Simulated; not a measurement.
Terminations of the (0001) surface of hcp Co, ferromagnetic, measured from the surface 'a pseudomorphic layer of Ag in the other hollow'. Atoms come from or go to: Ag: fcc Ag, Au: fcc Au, Co: hcp Co, ferromagnetic, Ga: alpha gallium, In: tetragonal indium, Mo: bcc Mo, Pb: fcc Pb, Re: hcp Re, Se: trigonal Se, Si: silicon, Ti: hcp Ti, V: bcc V, Y: hcp Y, Zn: hcp Zn. ΔE is the energy of forming the row's surface from that one (negative: more stable at these reservoirs); the vacuum level's shift is aligned on the shared bottom. No zero-point or thermal terms. These are constructed structures in small cells; real faces may alloy, dewet or reconstruct in larger ones, and not all known structures of the face are among them. Slabs of about 10 Å, Fermi-Dirac smearing of 0.1 eV. Bottom of the slabs: a bare face, its two planes held. Relaxed from the named starts with such symmetry as they have, on meshes of like density; energies extrapolated to zero smearing; spin only where a row says so; no spin-orbit coupling, no U. Brackets mark spin-polarised runs, whose order is one that fits the cell. Where a second, spin-polarised start was run, the lower counts. A dash marks a value that is undefined for that row (no clear gap, or no work function of a gapped slab) or was not read reliably on its mesh.

Calculation: PBE (plane waves to 420 eV, PAW).

```
surface                                                                                                                                  atoms added per 1x1  ΔE per 1x1 (eV)  shift of the vacuum level (eV)  work function (eV)
-------------------------------------------------------------------------------------------------------------------------------  ---------------------------  ---------------  ------------------------------  ------------------
a pseudomorphic layer of Mo in the host's stacking [spin, 9.4 μB a cell]                                                                        -1 Ag, +1 Mo             0.40                            0.63                5.41
(√3x√3)R30° layer of In, one a cell, on the site that continues the host's stacking [spin, 29.3 μB a cell]                                  -1 Ag, +0.333 In            -0.76                           -0.52                4.27
(√3x√3)R30° surface alloy, Ga on one Co site of the top plane [spin, 27.4 μB a cell]                                             -1 Ag, -0.333 Co, +0.333 Ga            -1.00                           -0.07                4.70
p(2x2) layer of Se, one a cell, on the site that continues the host's stacking [spin, 39.2 μB a cell]                                        -1 Ag, +0.25 Se            -1.06                            0.22                5.00
a layer of Zn in place of the third plane [spin, 8.1 μB a cell]                                                                          -1 Ag, -1 Co, +1 Zn            -0.46                            0.25                5.01
a layer of Si in place of the second plane [spin, 5.3 μB a cell]                                                                         -1 Ag, -1 Co, +1 Si              ___                            0.10                4.89
(√3x√3)R30° surface alloy, Pb on one Co site of the top plane (3 Co–Pb bonds broke) [spin, 27.7 μB a cell]                       -1 Ag, -0.333 Co, +0.333 Pb            -0.79                           -1.03                3.76
a layer of V in place of the second plane [spin, 5.8 μB a cell]                                                                           -1 Ag, -1 Co, +1 V            -0.49                           -0.21                4.57
a layer of Au in place of the second plane [spin, 8.5 μB a cell]                                                                         -1 Ag, +1 Au, -1 Co             1.10                            0.58                5.36
a pseudomorphic layer of Re in the host's stacking [spin, 9.3 μB a cell]                                                                        -1 Ag, +1 Re             0.30                            0.62                5.40
(√3x√3)R30° surface alloy, Ti on one Co site of the top plane [spin, 25.5 μB a cell]                                             -1 Ag, -0.333 Co, +0.333 Ti              ___                           -0.55                4.23
(√3x√3)R30° layer of Y, one a cell, on the site that continues the host's stacking (3 Co–Y bonds formed) [spin, 28.4 μB a cell]              -1 Ag, +0.333 Y            -0.89                           -1.82                2.96
```

Task: What belongs in the gaps?

Result: 
- a layer of Si in place of the second plane [spin, 5.3 μB a cell], ΔE per 1x1 (eV): -0.88
- (√3x√3)R30° surface alloy, Ti on one Co site of the top plane [spin, 25.5 μB a cell], ΔE per 1x1 (eV): -0.82
